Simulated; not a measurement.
```
CELL_PARAMETERS angstrom
      3.27949     0.00000     0.00000
      0.00000     5.29381     0.00000
      0.00000     0.00000    16.73547
ATOMIC_POSITIONS crystal
  Ga 0.00000 0.00225 0.00228
  N  0.00000 0.37035 0.00255
  Ga 0.50000 0.49381 0.05427
  N  0.50000 0.87018 0.05273
  Ga 0.50000 0.99522 0.16479
  N  0.50000 0.37086 0.16624
  Ga 0.00000 0.49425 0.21963
  N  0.00000 0.87057 0.21818
  Ga 0.00000 0.99425 0.32962
  N  0.00000 0.37057 0.33107
  Ga 0.50000 0.49522 0.38446
  N  0.50000 0.87086 0.38301
  Ga 0.50000 0.99381 0.49497
  N  0.50000 0.37018 0.49652
  Ga 0.00000 0.50225 0.54697
  N  0.00000 0.87035 0.54670
  Zn 0.00000 0.99793 0.65852
  O  0.00000 0.38921 0.65775
  Zn 0.50000 0.51110 0.71737
  O  0.50000 0.89028 0.72037
  Zn 0.50000 0.01110 0.83188
  O  0.50000 0.39028 0.82888
  Zn 0.00000 0.49793 0.89073
  O  0.00000 0.88921 0.89150
```

Method: PBE (plane waves to 420 eV, PAW). No spin–orbit coupling; PBE gaps are too small against experiment. Its k-point mesh 7×5×2, Fermi–Dirac width 0.01 eV.

Q: This cell holds two materials in layers. Name them, and give its gap.

A: A (10-10) superlattice of 4 layers of GaN and 2 of ZnO (both in the wurtzite type), in-plane lattice that of ZnO; the cell holds Ga8N8Zn4O4.
The strain of bulk GaN held on this lattice, in plane and along the normal comes out as +1.91 and +0.96 %, then -0.88 %. The PBE gap of the superlattice over the mesh and listed points off it is 1.15 eV.
